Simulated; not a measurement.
Defect migration in Al2Au (Fm-3m): Au vacancy, neutral cell. The step: one Al neighbour of the other sublattice jumps into the vacancy and becomes an antisite; the atom moves 2.10 Å along (-0.20, 0.20, 0.20) of the unit cell; from a vacant Au site with 8 nearest neighbours to a vacant Al site with 4 nearest neighbours, Al on the Au site 2.62 Å away; the moving atom starts with neighbours Al at 2.84, 2 Al at 2.85, 2 Al at 3.11, Al at 3.22; 3 Au at 2.65 Å and ends with 2 Al at 2.63, Al at 2.67, 2 Al at 2.70, Al at 2.72, Al at 2.84 Å. A PBE band (plane-wave PAW, a 2×2×3 k-point mesh shifted by half a step, 48 host sites, 18 SCF runs with any check of the saddle's order, static, no finite-size correction) gives a forward barrier of 0.44 eV. The saddle point's order was not checked, and it lies on a symmetry element of the cell, where a band can be held. Forms of the defect that were not tried may lie lower.

Single points at the band's start and saddle point can refine it. Rough cost of one point, in units of the band's mean SCF on the same machine:

```
Level                                                          Cost of one point
-------------------------------------------------------------  -----------------
PBE, a 3×3×5 k-point mesh shifted by half a step                         about 3
r2SCAN at 500 eV, a 2×2×3 k-point mesh shifted by half a step            under 2
```

Which of these move the barrier by more than 0.1 eV, and how far does each move it?

Not one does. PBE, a 3×3×5 k-point mesh shifted by half a step: -0.01 eV; r2SCAN at 500 eV, a 2×2×3 k-point mesh shifted by half a step: +0.01 eV. Each functional is compared with PBE at the same k-points.

The program is a first-principles code.
